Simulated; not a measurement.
We consider BN (model structure, from the HgO type, P3₁21, No. 152), described by PBEsol (PAW).

Settings: plane-wave cutoff 520 eV, 12×12×6 k mesh (along the axes of the cell as run), Fermi–Dirac smearing 0.01 eV, scalar-relativistic PAW data made under PBE.

The cell is the one relaxed with PBE-D3(BJ). Cell as run: a = 3.7352 Å, b = 3.7352 Å, c = 7.8524 Å, α = 90.00°, β = 90.00°, γ = 120.00°. The atoms form almost straight B–N chains along c that repeat every 2.6175 Å, so this cell holds three repeats and its Γ point also carries bands folded from other k-points of the short cell.

```yaml
crystal:
  lattice:
    - [3.73522, 0.00000, 0.00000]
    - [-1.86761, 3.23479, 0.00000]
    - [0.00000, 0.00000, 7.85240]
  atoms:
    - { symbol: B, position: [0.99972, 0.99972, 0.50000] }
    - { symbol: B, position: [0.00028, 0.00000, 0.83333] }
    - { symbol: B, position: [0.00000, 0.00028, 0.16667] }
    - { symbol: N, position: [0.00062, 0.00062, 0.00000] }
    - { symbol: N, position: [0.99938, 0.00000, 0.33333] }
    - { symbol: N, position: [0.00000, 0.99938, 0.66667] }
```

Q: List the 15 lowest band energies at Γ above −25 eV (eV, relative to the valence band maximum), grouping those that round alike.

A: At Γ: -15.55, -15.09 (×2), -8.26 (×2), -7.08, -3.11 (×2), -1.21 (×4), 3.89, 6.41 (×2).

Note: the cell keeps the symmetry of its start, so it can be a saddle point; cell and atoms aren't relaxed at this level (pressure 0.6 GPa); the spacing of the chains is that of PBE-D3(BJ), which has a dispersion term, while PBEsol here has none.

A model structure was made by putting elements into a prototype or built by hand; it is no filed structure, need not be a known phase, and can be a saddle point held by its symmetry.

The program is a code for electronic structure.
